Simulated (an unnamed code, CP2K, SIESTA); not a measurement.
**One structure in several programs: CsPbI3 (P1, 5 atoms in the cell)**

Self-consistent single point, at a second geometry (atoms moved at random). First geometry:

```xyz
5
Lattice="6.3686 0.0000 0.0000 0.0000 6.3686 0.0000 0.0000 0.0000 6.3686" Properties=species:S:1:pos:R:3 pbc="T T T"
Cs     3.1843     3.1843     3.1843
Pb     0.0000     0.0000     0.0000
I      0.0000     0.0000     3.1843
I      3.1843     0.0000     0.0000
I      0.0000     3.1843     0.0000
```

Second geometry:
```yaml
crystal:
  lattice:
    - [6.36864, 0.00000, 0.00000]
    - [0.00000, 6.36864, 0.00000]
    - [0.00000, 0.00000, 6.36864]
  atoms:
    - { symbol: Cs, position: [0.49340, 0.50656, 0.49959] }
    - { symbol: Pb, position: [0.99890, 0.00627, 0.99771] }
    - { symbol: I, position: [0.00834, 0.98830, 0.50526] }
    - { symbol: I, position: [0.50577, 0.99563, 0.00609] }
    - { symbol: I, position: [0.99360, 0.50325, 0.99135] }
```

Shared settings, as the unnamed code writes them: kpoints.mp_grid.grid = 5 5 5; scf.occupations.method = fermi_dirac; scf.occupations.width = 0.02 eV. Potentials and cutoffs stand in the table.

| code | model | ΔF from the first geometry (meV/atom) | pressure (GPa) | largest force (eV/Å) | gap on the mesh (eV) | cutoff |
|---|---|---|---|---|---|---|
| unnamed code | PBE, PAW files | 1.0 | 0.17 | 0.088 | 2.367 | 420 eV |
| SIESTA | GGA PBE, numerical atomic orbitals DZP, PseudoDojo PBE standard norm-conserving potentials (rewritten from UPF to PSML) | 1.4 | 0.29 | 0.122 | 2.355 | grid 350 Ry |
| CP2K | PBE, GPW, DZVP-MOLOPT-SR-GTH basis, GTH-PBE potentials (GTH_POTENTIALS) | 1.0 | 0.22 | 0.083 | 2.314 | grid 500 Ry |

Size of the force on each atom (eV/Å): Sizes of forces hide their directions.

```json
[
 {"code": "unnamed code", "Cs1": "0.010", "Pb2": "0.074", "I3": "0.088", "I4": "0.077", "I5": "0.039"},
 {"code": "SIESTA", "Cs1": "0.008", "Pb2": "0.116", "I3": "0.122", "I4": "0.108", "I5": "0.032"},
 {"code": "CP2K", "Cs1": "0.007", "Pb2": "0.058", "I3": "0.083", "I4": "0.072", "I5": "0.050"}
]
```

Gaps are read on the mesh.

On the unnamed code's run: spin-orbit coupling is off.

The spread over the programs that give each value: ΔF from the first geometry within 0.4 meV/atom; pressure within 0.12 GPa; largest force within 0.039 eV/Å; gap on the mesh within 0.053 eV.

SIESTA and CP2K use small atom-centred bases, whose incompleteness enters pressures, forces and empty levels differently from a plane-wave cutoff. The unnamed code's pressure is given at a fixed set of plane waves, as the other plane-wave codes print theirs.

The starting cell comes from a database of computed structures (which also holds hypothetical and non-ambient phases and stackings), without a prior relaxation at this level. Its lattice was rescaled by a random factor within 2.5 % of one. For this run, on top of that: atoms moved at random.

Keys are those of the unnamed code.
